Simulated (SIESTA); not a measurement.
## Several settings converged on As (R-3m, 2 atoms in the cell)

```
CELL_PARAMETERS angstrom
      3.69877    -1.88940     0.00000
      3.69877     1.88940     0.00000
      2.73362     0.00000     3.12698
ATOMIC_POSITIONS crystal
  As 0.23172 0.23172 0.23172
  As 0.77300 0.77300 0.77300
```

Base method: GGA PBE, numerical atomic orbitals TZP, PseudoDojo PBE standard norm-conserving potentials (rewritten from UPF to PSML) in SIESTA.

Base settings: XC.functional = GGA; XC.authors = PBE; potentials = PseudoDojo PBE standard; PAO.BasisSize = TZP; PAO.EnergyShift = 0.01 Ry; MeshCutoff = 350 Ry; kgrid.MonkhorstPack = 4 4 4; OccupationFunction = FD; ElectronicTemperature = 0.1 eV; MaxSCFIterations = 150.

**The cutoff for other potential files**

Level: DFT, GGA PBE, numerical atomic orbitals TZP, PseudoDojo PBE stringent norm-conserving potentials (rewritten from UPF to PSML).

In this ladder: pseudopotentials = PseudoDojo PBE stringent.

The k-mesh stays at the base's, so the ladder's end is converged at best in this setting alone.

Only quantities that move along the ladder and can be compared are tabulated.

| MeshCutoff | free energy less the last step's (meV/atom) | pressure (GPa) | largest difference of a force vector from the last step's (eV/Å) |
|---|---|---|---|
| 193 Ry (199 Ry used) | -193.11 | -0.90 | 0.151 |
| 245 Ry (287 Ry used) | -52.21 | -2.80 | 0.033 |
| 350 Ry (354 Ry used) | -20.45 | -3.34 | 0.018 |
| 420 Ry (510 Ry used) | -3.31 | -3.84 | 0.046 |
| 525 Ry (553 Ry used) | -1.87 | -3.97 | 0.061 |
| 700 Ry (797 Ry used) | 0.00 | -4.03 | 0.000 |

The pressure itself is not to be trusted here: on the same cell, with the same functional and basis size, the standard potentials give about +4 GPa, the opposite sign. Only its change along the ladder speaks of the cutoff.

Coarsest MeshCutoff that holds the pressure within 1 GPa of the last step, with all finer ones: 350 Ry (354 Ry used); the step before is off by 1.2 GPa.

State of the free energy at the end of the ladder: still drifting one way, by 3.3 meV/atom over the last two steps, so the last step is no safe reference.

Coarsest MeshCutoff that holds the forces within 0.02 eV/Å: not settled: the last two steps still differ by 0.061 eV/Å, over half the tolerance, so the ladder does not show it.

**The setting basis size**

Level: DFT, GGA PBE, numerical atomic orbitals (SZ to TZDP), PseudoDojo PBE standard norm-conserving potentials (rewritten from UPF to PSML).

Moved along: PAO.BasisSize.

The second cell is the first with its lattice scaled by 0.98.

The k-mesh and the real-space mesh stay at the base's, so the ladder's end is converged at best in this setting alone.

The sets are ordered by size and need not be nested.

Arsenic in this structure is a semimetal. The gap on the mesh is only the one between the levels at the points of the coarse 4 × 4 × 4 k-mesh, which misses the band overlap, so it is no band gap of the material.

Only quantities that move along the ladder and can be compared are tabulated.

```csv
basis (functions),energy of the compressed cell less the first (meV/atom),pressure (GPa),largest difference of a force vector from the last step's (eV/Å),gap on the mesh (eV)
SZ (18),104.73,9.63,1.234,0.304
DZ (26),47.26,3.13,0.665,0.191
SZP (28),69.97,5.72,0.928,0.075
DZP (36),62.66,4.67,0.491,0.150
TZP (44),57.44,4.17,0.406,0.166
TZDP (54),56.22,4.05,0.000,0.185
```

Coarsest basis (functions) that holds the forces within 0.02 eV/Å: not settled: the last two steps still differ by 0.41 eV/Å, over half the tolerance, so the ladder does not show it.

State of the gap on the mesh at the end of the ladder: still drifting one way, by 0.035 eV over the last two steps, so the last step is no safe reference.

Coarsest basis (functions) that holds the pressure within 0.5 GPa of the last step, with all finer ones: TZP (44); the step before is off by 0.62 GPa.

On the base run: the starting cell has typed, rounded lattice constants, without a prior relaxation at this level. Its lattice was rescaled by up to half a per cent. One atom was moved a little off its site on purpose. Values carry the incompleteness of an atom-centred basis. In the base run, with a pressure of about 4 GPa the cell is away from its equilibrium volume at this level.

Left out of this page: 2 runs of the series outside the window shown, repeating another row's setting, or not comparable.
